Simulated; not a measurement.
Base system: CdS in the zinc blende structure (space group F-43m, No. 216; a = 5.757 Å). Axes: x, y, z lie along the cube axes.

Computed with LDA, scalar-relativistic without spin-orbit coupling.

For the base:

| Property | Value |
|---|---|
| Electron mass | 0.105 mₑ (at Γ) |
| Shortest interatomic distance | 2.493 Å |

It is then changed as follows: the cell is compressed by 2.00 % along z with no lateral relaxation; the atoms relax in the strained cell.

Task: How does this affect the electron mass?

Result: The electron mass at Γ rises slightly from 0.105 mₑ to 0.109 mₑ along x and y, and stays near 0.105 mₑ along z.

Task: Estimate the effect on the stress.

Result: The stress (xx, yy, zz, yz, xz, xy; compression positive) comes out as (1.30, 1.30, 1.67, 0.00, 0.00, 0.00) GPa.

Task: What does the calculation give for the shortest interatomic distance after the change?

Result: The shortest interatomic distance decreases by 0.017 Å to 2.476 Å.

The levels and masses belong to the bands next to the band gap. Masses are band curvatures over ±0.01 Å⁻¹ around the edge. No phonon test of stability was made.
